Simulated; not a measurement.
## tetragonal HfO2 (1 1 0) on alpha cristobalite (0 0 1), 1 Zr on Hf sites at each interface, 2 anions of the cut taken off so that formal charges cancel (film strained to the substrate, faces as cut)

A periodic stack without vacuum, tetragonal HfO2 (1 1 0) on alpha cristobalite (0 0 1), 1 Zr on Hf sites at each interface, 2 anions of the cut taken off so that formal charges cancel (film strained to the substrate, faces as cut): substrate slab Si8O14, film Zr2Hf6O18, surface cells [[0, 1], [-1, 0]] and [[0, -1], [1, 0]], film strained by -3.4 and -0.3 %, faces Si/Si and O/O as cut (like faces can put a slab off its formula).

The start was prepared with a machine-learned potential, and the result is one local minimum, with the in-plane cell held and forces under 0.04 eV/Å; the film can end far from its bulk form.

Computed with PBE (plane waves to 420 eV, PAW). Scalar-relativistic, without spin–orbit coupling; PBE gaps are too small against experiment. Its k-point mesh 5×5×1, Fermi–Dirac width 0.05 eV.

- interface area: 25.8 Å²
- period: 25.38 Å
- gaps between the outermost planes at the two interfaces: 0.96 and 0.44 Å
- O–Si contacts across the interfaces within 1.22 times the sum of covalent radii: 4, mean 1.64 Å
- Hf–Si contacts across the interfaces within 1.22 times the sum of covalent radii: 3, mean 3.20 Å
- Si–Zr contacts across the interfaces within 1.22 times the sum of covalent radii: 1, mean 3.24 Å
- spin-polarised check at this geometry: falls back to no moment
- slope of the mean potential energy in the substrate: -1.7 MV/cm × e

```
CELL_PARAMETERS angstrom
      5.08279     0.00068     0.05154
      0.00016     5.08263    -0.08619
      2.80041    -2.98587    25.46612
ATOMIC_POSITIONS crystal
  Si 0.19728 0.30964 0.16363
  Si 0.91141 0.81042 0.02711
  Si 0.73923 0.35143 0.09366
  Si 0.24058 0.85670 0.23388
  O  0.20990 0.54401 0.21268
  O  0.42744 0.34918 0.11619
  O  0.81638 0.63546 0.07429
  O  0.91203 0.30747 0.14100
  O  0.22643 0.02615 0.18516
  O  0.78772 0.11388 0.04362
  Si 0.04550 0.58562 0.44579
  Si 0.69840 0.99094 0.30395
  Si 0.58140 0.53840 0.37439
  Si 0.06581 0.12974 0.51641
  O  0.09933 0.89624 0.46602
  O  0.28123 0.48224 0.39947
  O  0.60311 0.82311 0.35213
  O  0.76710 0.54389 0.42143
  O  0.01032 0.93761 0.28282
  O  0.02572 0.41334 0.49535
  O  0.52706 0.90792 0.25521
  O  0.66346 0.30559 0.32570
  Zr 0.52431 0.36003 0.61062
  Hf 0.06879 0.92945 0.61527
  O  0.81959 0.05547 0.55961
  O  0.32950 0.64135 0.58525
  O  0.30276 0.13228 0.55409
  Hf 0.97023 0.51230 0.71957
  Hf 0.46356 0.94739 0.72334
  O  0.35372 0.59091 0.68484
  O  0.36296 0.08748 0.65506
  O  0.84397 0.83207 0.68007
  O  0.87732 0.32581 0.64881
  Hf 0.42541 0.51388 0.81640
  Hf 0.91125 0.08393 0.81531
  O  0.69204 0.76952 0.77615
  O  0.69133 0.25534 0.76001
  O  0.18907 0.77719 0.78001
  O  0.18858 0.26076 0.75908
  Zr 0.00677 0.40100 0.91876
  Hf 0.45957 0.91860 0.94659
  O  0.27724 0.70134 0.89257
  O  0.24561 0.20981 0.85220
  O  0.77981 0.05838 0.89936
  O  0.77671 0.46665 0.85213
  O  0.76856 0.69001 0.97389
  O  0.22583 0.80426 0.00990
  O  0.25343 0.25208 0.96014
```
